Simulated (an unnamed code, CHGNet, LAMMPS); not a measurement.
## How well does each level of theory give the cohesive energy of L1₀ (CuAu-type) TiAl?

Reference value: 4.51 eV/atom (measured, temperature not stated, not corrected to a static lattice; as tabulated in Zope and Mishin (2003), arXiv:cond-mat/0306298).

**Question.** What do Lennard-Jones jacobson2022, CHGNet 0.3.0, LDA, PBE, r²SCAN, HSE06, PBE0 give, and how far is each from the reference?

**Answer.** 
| level (code) | value (eV/atom) | cell (Å³/atom) | difference (eV/atom) |
|---|---|---|---|
| Lennard-Jones jacobson2022 (LAMMPS) | 4.06 | 17.17 | -0.45 |
| CHGNet 0.3.0 (CHGNet) | 4.54 | 16.30 | +0.03 |
| LDA (unnamed code) | 5.65 | 15.30 | +1.14 |
| PBE (unnamed code) | 4.76 | 16.23 | +0.25 |
| r²SCAN (unnamed code) | 4.58 | 16.06 | +0.07 |
| HSE06 (unnamed code) | 4.27 | 16.04 | -0.24 |
| PBE0 (unnamed code) | 4.26 | 16.00 | -0.25 |

Leaving aside Lennard-Jones jacobson2022, CHGNet 0.3.0, which can be fitted to such values or carry a doubt: The reference's temperature isn't stated, so close values are not ranked against it. Off by more than 0.25 eV/atom (a bound picked here): LDA (+1.14 eV/atom).

The measured value isn't corrected to a static lattice, so vibrations enter the comparison.  Lennard-Jones jacobson2022: the pair parameters belong to the elements and are mixed by rule. CHGNet 0.3.0: free atoms can lie outside what these potentials were trained on. CHGNet 0.3.0: the energies of CHGNet 0.3.0 hold corrections fitted to measured formation enthalpies. HSE06, PBE0: the crystal's run has no spin polarisation, so it can have missed a magnetic state. The free Ti atom came out with about four unpaired electrons at PBE, r²SCAN and HSE06 and about three at LDA, where the real atom has two (3d²4s²), and the cohesive energies rest on that state. At PBE0 the atom was likewise started with four. HSE06, PBE0: whether it is the level's lowest state is in doubt. Each level is taken at its own relaxed cell. Cutoffs and k meshes differ between the levels. The unnamed code's density-functional and Hartree–Fock values are scalar-relativistic unless marked +SOC, with PAW data made under PBE.

Empirical potentials (Lennard-Jones jacobson2022) are fitted to chosen data, which need not cover the solid at hand: agreement can be built in, and what lay outside the fit can be far off. Machine-learned potentials (CHGNet 0.3.0) are trained on DFT data, which may include these solids.

Differences are worked out from the printed values.

The unnamed code is a quantum-chemistry and plane-wave program.
